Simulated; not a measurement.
# Effect of biaxial strain +2.00 %, plane normal [001], relaxed out of plane on KI

The reference is KI in the rock salt structure (space group Fm-3m, No. 225; a = 7.182 Å). Axes: x, y, z lie along the cube axes.

Perturbation: biaxial strain +2.00 %, plane normal [001], relaxed out of plane (Cartesian); in-plane vectors clamped, the third vector and the atoms free.

All numbers come from plane-wave PAW DFT at the PBE level (unnamed code 420 eV), no spin-orbit coupling. Settings: 8×8×8 k-points, 0.05 eV Fermi–Dirac smearing.

| quantity | base | changed | shift |
|---|---|---|---|
| volume per atom | 46.32 Å³ | 47.88 Å³ | +1.567 Å³ |
| space group | Fm-3m (No. 225) | I4/mmm (No. 139) | – |
| energy relative to the base (free energy F) | 0 meV/atom | +2.8 meV/atom | +2.8 meV/atom |
| pressure (mean of the normal stresses, compression positive) | 0.00 GPa | -0.31 GPa | -0.31 GPa |
| band gap | 3.86 eV | 3.78 eV | -0.072 eV |
| gap character | direct at Γ | direct at Γ | – |
| valley order (the lowest conduction-band minima on the path, energy above the VBM, named in the base's zone) | Γ 3.86 eV; X along ⟨100⟩ 5.02 eV | Γ 3.78 eV; X along [001] 5.04 eV; X along [100] 5.07 eV | – |
| out-of-plane strain | – | -0.63 % | – |
| ratio −ε⊥/ε∥ | – | 0.32 | – |
| mean in-plane stress (compression positive) | – | -0.5 GPa | – |

Cost of the whole job for the changed cell (relaxation, final SCF and bands): roughly 30 core-seconds.

Spin-orbit coupling, missing from the scalar runs, can matter with I. No phonon test of stability was made. Labels are those of the standard path for the cell's own space group.
